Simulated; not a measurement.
Step 1 of the relaxation of Zn on the Ga site in crystalline InGaZnO4 (ordered Ga and Zn layers), charge −1: positions (Å) and forces (eV/Å). Computed with PBE, PAW (plane waves to 420 eV). Γ-point k-points, no spin polarisation. The relaxation began from host sites, with small random moves.

```
189
Lattice="-5.0340 8.7191 0.0000 10.0680 0.0000 0.0000 0.0000 0.0000 -26.1112" Properties=species:S:1:pos:R:3:forces:R:3 pbc="T T T"
In    -0.0021     0.0082    -0.0787   -0.0094   -0.1078    0.3772
In     1.6186     0.9772   -17.4870    0.5521   -0.4344   -0.4460
In    -0.0059     1.9363    -8.7921    0.0372    0.0380   -0.0008
Zn    -0.0536     0.0200   -20.5694    0.8323   -0.1390    0.2596
Ga     1.6745     0.9750   -11.8530    0.1213   -0.0757   -0.1175
Ga     0.0089     1.9368    -3.1427   -0.1012    0.0700    0.1221
Zn    -0.0029    -0.0085    -5.7125    0.0246    0.0698   -0.0469
Zn     1.7121     1.0180   -23.1163   -0.5807   -0.4988    0.4673
Zn    -0.0015     1.9299   -14.4121    0.0559    0.0900   -0.2601
O     -0.0037     0.0003    -3.1535   -0.0043   -0.0274   -0.1060
O     -0.0024     0.0043    -7.7168   -0.0081   -0.0356    0.0991
O      0.0184    -0.0390   -18.5307   -0.2594    0.1783    1.0912
O     -0.0047     0.0039   -22.6045    0.3482   -0.1646   -1.3308
O      1.6721     0.9662    -9.8750    0.0327    0.0575    0.0416
O      1.6778     0.9637   -13.8336   -0.0260    0.0963    0.1296
O      1.6260     0.9988   -20.5705    1.8553   -0.0054    0.0130
O      1.6780     0.9708   -25.1255    0.0957    0.0946   -0.1659
O     -0.0054     1.9442    -1.1680    0.0527   -0.0336   -0.1456
O      0.0044     1.9346    -5.1300   -0.0648   -0.0337   -0.1108
O      0.0020     1.9458   -11.8622   -0.0489   -0.1046    0.0640
O      0.0044     1.9309   -16.4088   -0.2655    0.3336    0.6119
In     3.3517    -0.0035    -0.0888    0.0090    0.1107    0.2284
In     5.0270     0.9725   -17.4935    0.0651   -0.0489   -0.1993
In     3.3495     1.9415    -8.7902    0.0689   -0.1239    0.0352
Ga     3.3312    -0.0509   -20.5712   -0.4290    1.6540    0.5588
Ga     5.0298     0.9624   -11.8523    0.0912    0.0919   -0.1665
Ga     3.3544     1.9464    -3.1432    0.1062   -0.0762    0.0947
Zn     3.3649     0.0009    -5.7132   -0.1365    0.0132   -0.0071
Zn     5.0382     0.9763   -23.1228    0.1002    0.0678    0.1820
Zn     3.3535     1.9462   -14.4156   -0.0066   -0.0206   -0.3019
O      3.3543     0.0088    -3.1627   -0.0058   -0.1258   -0.0753
O      3.3504    -0.0006    -7.7162    0.0639    0.0338    0.0498
O      3.3608     0.0242   -18.5177   -0.0952   -0.3775   -0.6085
O      3.3928     0.0460   -22.5334   -0.3789   -0.5546   -0.4051
O      5.0429     0.9683    -9.8697   -0.1122    0.0116    0.0194
O      5.0326     0.9653   -13.8492    0.0298    0.0364    0.2922
O      5.0379     0.9762   -20.5725   -0.4291   -0.2289    0.1675
O      5.0257     0.9679   -25.1200    0.0494    0.0244   -0.1952
O      3.3532     1.9359    -1.1733    0.0178    0.0508   -0.0336
O      3.3539     1.9401    -5.1457    0.0155   -0.0239   -0.0120
O      3.3625     1.9387   -11.8716   -0.0796   -0.0276    0.1447
O      3.3541     1.9398   -16.4045   -0.0173    0.0990    0.1570
In     6.7127    -0.0017    -0.0905    0.0020    0.0534    0.2787
In     8.4008     0.9531   -17.4322    0.1667   -0.0181   -0.9829
In     6.7059     1.9394    -8.7917    0.0733   -0.0303    0.0425
Ga     6.6786    -0.0425   -20.5253    1.1072    1.0733   -0.3997
Ga     8.3944     0.9766   -11.8487   -0.0414   -0.1306   -0.0965
Ga     6.7177     1.9334    -3.1382   -0.0504    0.2494    0.0815
Zn     6.7084    -0.0074    -5.7090   -0.0432    0.0539   -0.0856
Zn     8.3950     0.9090   -23.1202    0.1189    0.2703    0.7191
Zn     6.7033     1.9373   -14.4143    0.0386    0.0286   -0.2449
O      6.7135     0.0087    -3.1597   -0.0095   -0.1901   -0.0804
O      6.7183     0.0058    -7.7120   -0.0544   -0.0656    0.0628
O      6.7485     0.0118   -18.6186   -0.3532   -0.2249    0.9064
O      6.6710     0.0269   -22.5102    0.2011   -0.4430   -0.4779
O      8.3829     0.9651    -9.8645    0.0357    0.0159   -0.1142
O      8.3948     0.9646   -13.8347   -0.0792    0.0989    0.1475
O      8.4359     0.9632   -20.6074   -2.7155    1.2342    0.0150
O      8.3859     0.9697   -25.1088   -0.1026    0.0597   -0.3721
O      6.7107     1.9351    -1.1735    0.0104    0.0282   -0.0300
O      6.7167     1.9304    -5.1346   -0.0269    0.0121   -0.0339
O      6.7161     1.9430   -11.8595   -0.0859   -0.1178    0.0386
O      6.7041     1.9334   -16.4121   -0.0146   -0.0702    0.3046
In    -1.6727     2.8993    -0.0800   -0.1719    0.0729    0.1589
In     0.0069     3.8780   -17.4840   -0.3652   -0.0361   -0.2582
In    -1.6863     4.8453    -8.7887    0.1651    0.0280    0.0326
Ga    -1.7374     2.9150   -20.5509    1.0688   -1.0930    0.3286
Ga     0.0064     3.8690   -11.8489   -0.0649    0.1719   -0.1743
Ga    -1.6820     4.8500    -3.1492    0.1433   -0.0992    0.2681
Zn    -1.6828     2.8989    -5.7110    0.0515    0.0072   -0.0270
Zn    -0.0057     3.8808   -23.1161   -0.0342   -0.1243    0.2057
Zn    -1.6791     4.8440   -14.4075    0.0362    0.0309   -0.3260
O     -1.6710     2.9111    -3.1586   -0.0344   -0.0439   -0.0879
O     -1.6774     2.9057    -7.7182   -0.0267    0.0272    0.1411
O     -1.7355     2.9229   -18.5687    0.4249   -0.1670    0.2972
O     -1.6559     2.9332   -22.4958   -0.3164    0.0491   -0.8831
O      0.0003     3.8664    -9.8705   -0.0087    0.1320    0.1062
O      0.0027     3.8807   -13.8476    0.0007   -0.1090    0.2487
O      0.0092     3.8833   -20.5104   -0.5343    0.2738   -0.1052
O      0.0001     3.8784   -25.1251    0.0158   -0.0269   -0.0447
O     -1.6849     4.8492    -1.1624    0.0988   -0.0182   -0.1623
O     -1.6815     4.8383    -5.1313    0.0206    0.0309   -0.1363
O     -1.6773     4.8377   -11.8718   -0.0114    0.0159    0.1367
O     -1.6796     4.8352   -16.4115    0.0743    0.0848    0.2783
In     1.6705     2.9070    -0.0866    0.1573   -0.0499    0.1440
In     3.3600     3.8816   -17.4940   -0.1311   -0.1649   -0.1496
In     1.6822     4.8504    -8.7807   -0.1118   -0.1164   -0.0165
Ga     1.6217     2.8944   -20.5342    0.4790   -0.4623    0.3589
Ga     3.3504     3.8752   -11.8405    0.0463   -0.0275   -0.2892
Ga     1.6861     4.8473    -3.1416   -0.1125   -0.0778    0.1216
Zn     1.6723     2.9011    -5.7081    0.0439    0.0548   -0.0581
Zn     3.3540     3.8717   -23.1121   -0.1660   -0.0042    0.2093
Zn     1.6732     4.8489   -14.4106    0.0886   -0.0215   -0.3251
O      1.6865     2.9070    -3.1645   -0.1169    0.0584   -0.0501
O      1.6736     2.9037    -7.7166    0.0100    0.0419    0.1137
O      1.6471     2.9020   -18.5212    0.2973    0.2385   -0.2538
O      1.6475     2.9103   -22.4933    0.3198    0.4497   -0.8407
O      3.3533     3.8677    -9.8645    0.0315    0.0772    0.0567
O      3.3591     3.8765   -13.8327   -0.0356    0.0627    0.1301
O      3.3556     3.8757   -20.5602   -0.2296   -0.0194   -0.0083
O      3.3553     3.8768   -25.1255   -0.0668   -0.0551    0.0914
O      1.6830     4.8506    -1.1685   -0.0403   -0.0386   -0.0704
O      1.6760     4.8474    -5.1292    0.0400   -0.0472   -0.1440
O      1.6784     4.8419   -11.8566   -0.0145    0.0664    0.0856
O      1.6865     4.8428   -16.4155   -0.0927    0.0545    0.4054
In     5.0343     2.9080    -0.0728   -0.0245   -0.1034    0.0500
In     6.7044     3.8719   -17.4927    0.1496   -0.2479   -0.0765
In     5.0340     4.8418    -8.7941    0.0306    0.0440    0.1014
Ga     5.0379     2.9006   -20.5570   -0.1629   -0.1158    0.2006
Ga     6.7081     3.8671   -11.8470    0.0394    0.1430   -0.2182
Ga     5.0338     4.8438    -3.1528    0.0305   -0.0838    0.3433
Zn     5.0375     2.8981    -5.7131   -0.0113    0.0319    0.0593
Zn     6.7167     3.8793   -23.1267    0.1626   -0.0662    0.2342
Zn     5.0365     4.8512   -14.4213   -0.0399   -0.0632   -0.1454
O      5.0313     2.9116    -3.1684    0.0931   -0.0978   -0.0800
O      5.0414     2.9035    -7.7050   -0.0711    0.0402   -0.0688
O      5.0418     2.9065   -18.5770   -0.1838    0.0293    0.1401
O      5.0374     2.9117   -22.5384   -0.0825    0.1863   -0.3194
O      6.7197     3.8780    -9.8649   -0.1070    0.0206   -0.0236
O      6.7168     3.8827   -13.8422   -0.0830   -0.1138    0.1913
O      6.7108     3.8663   -20.5690   -0.5796    0.5909   -0.1566
O      6.7087     3.8736   -25.1249    0.0739   -0.0104   -0.0427
O      5.0329     4.8367    -1.1598    0.0200    0.0251   -0.2817
O      5.0305     4.8420    -5.1292    0.0411    0.0143   -0.1756
O      5.0278     4.8376   -11.8664    0.0919    0.0438    0.1673
O      5.0412     4.8437   -16.4076   -0.0314   -0.1976    0.2944
In    -3.3533     5.8180    -0.0885   -0.1030   -0.1018    0.2195
In    -1.6766     6.7729   -17.4911   -0.1043    0.1920   -0.0771
In    -3.3573     7.7570    -8.7913   -0.0169   -0.0476    0.0372
Ga    -3.4006     5.8230   -20.5900   -0.3754    0.3335    0.4504
Ga    -1.6810     6.7731   -11.8485    0.0567    0.0999   -0.2071
Ga    -3.3613     7.7516    -3.1366    0.0835    0.0016    0.0589
Zn    -3.3569     5.8102    -5.7041   -0.0122    0.0188   -0.0430
Zn    -1.6768     6.7786   -23.1286   -0.0731    0.1463    0.3060
Zn    -3.3619     7.7513   -14.4097    0.0942   -0.0214   -0.3896
O     -3.3553     5.8074    -3.1544   -0.0543    0.1423   -0.0968
O     -3.3566     5.8195    -7.7033   -0.0316   -0.0375   -0.0565
O     -3.3773     5.7580   -18.5604    0.4746    0.3759   -0.4405
O     -3.4088     5.8365   -22.5606    0.5303   -0.2112   -0.1163
O     -1.6818     6.7891    -9.8655    0.0364   -0.0934   -0.0363
O     -1.6708     6.7834   -13.8461   -0.0447   -0.0093    0.2687
O     -1.6229     6.7853   -20.5927   -1.0491   -0.3149    0.0673
O     -1.6818     6.7773   -25.1097    0.0652    0.0304   -0.2390
O     -3.3636     7.7486    -1.1605    0.0536    0.0372   -0.2347
O     -3.3649     7.7487    -5.1375    0.0755    0.0078    0.0204
O     -3.3506     7.7573   -11.8673   -0.1068   -0.1634    0.1082
O     -3.3638     7.7546   -16.4144    0.2822   -0.2277    0.5179
In     0.0035     5.8065    -0.0762   -0.0282    0.1395    0.1332
In     1.6856     6.7850   -17.4858   -0.0256    0.1559   -0.0960
In     0.0045     7.7477    -8.7927   -0.0966    0.1118    0.0730
Ga     0.0006     5.8204   -20.5466    0.0518   -0.7383    0.0470
Ga     1.6766     6.7877   -11.8411    0.0702   -0.1269   -0.2631
Ga     0.0062     7.7568    -3.1427   -0.1598   -0.0776    0.1422
Zn     0.0001     5.8039    -5.7140   -0.0171    0.0351    0.0716
Zn     1.6699     6.7791   -23.1172   -0.2585    0.3576    0.1101
Zn     0.0034     7.7495   -14.4081    0.0071   -0.0204   -0.3615
O      0.0087     5.8107    -3.1626   -0.1058    0.1144   -0.0472
O      0.0041     5.8190    -7.7042   -0.0392   -0.0524   -0.0691
O      0.0001     5.8060   -18.5783   -0.0121    0.2170    0.3364
O      0.0025     5.8043   -22.5428   -0.1912    0.0468   -0.3310
O      1.6692     6.7833    -9.8687    0.0988   -0.0380    0.0753
O      1.6815     6.7825   -13.8328   -0.0240   -0.0181    0.1571
O      1.6487     6.7492   -20.6103    0.2248    0.1085    0.1971
O      1.6807     6.7876   -25.1106   -0.0441   -0.0408   -0.2848
O     -0.0017     7.7589    -1.1628    0.0009   -0.1204   -0.1859
O     -0.0090     7.7502    -5.1374    0.0987   -0.0393   -0.0089
O      0.0088     7.7507   -11.8673   -0.1856   -0.0271    0.1169
O      0.0079     7.7521   -16.4170    0.0789   -0.0596    0.2499
In     3.3615     5.8058    -0.0833    0.0176    0.1663    0.1816
In     5.0752     6.7384   -17.4832   -0.4907    0.9182   -0.4739
In     3.3535     7.7523    -8.7938    0.0065   -0.0030    0.0829
Ga     3.3084     5.7905   -20.5802    1.1995    0.6474    0.5653
Ga     5.0313     6.7748   -11.8422    0.1075    0.0744   -0.3011
Ga     3.3505     7.7517    -3.1507    0.0896   -0.0498    0.2954
Zn     3.3589     5.8146    -5.7044   -0.0333   -0.0578   -0.0270
Zn     4.9809     6.7658   -23.1431    0.1908    0.7263    0.4759
Zn     3.3539     7.7530   -14.4081    0.0276   -0.0836   -0.4059
O      3.3574     5.8041    -3.1595    0.0318    0.2302   -0.0786
O      3.3605     5.8122    -7.7015   -0.0102    0.0156   -0.0775
O      3.3472     5.8441   -18.5220   -0.0919   -0.4071   -0.5710
O      3.3141     5.8485   -22.5686    0.1413   -0.6197   -0.0649
O      5.0264     6.7864    -9.8684    0.0479   -0.0796    0.0393
O      5.0406     6.7801   -13.8469   -0.0788   -0.0033    0.3068
O      5.0159     6.8367   -20.5539   -0.1866   -2.4929   -0.1553
O      5.0402     6.7770   -25.1214   -0.0732   -0.0585   -0.4032
O      3.3621     7.7557    -1.1611   -0.0654   -0.0623   -0.2678
O      3.3473     7.7525    -5.1383    0.0592   -0.0358    0.0007
O      3.3590     7.7449   -11.8719   -0.0085    0.1219    0.1450
O      3.3588     7.7542   -16.4206   -0.1315   -0.1674    0.7016
```

The cell's energy here lies 1.52 eV above the relaxed end, reached after 8 steps.
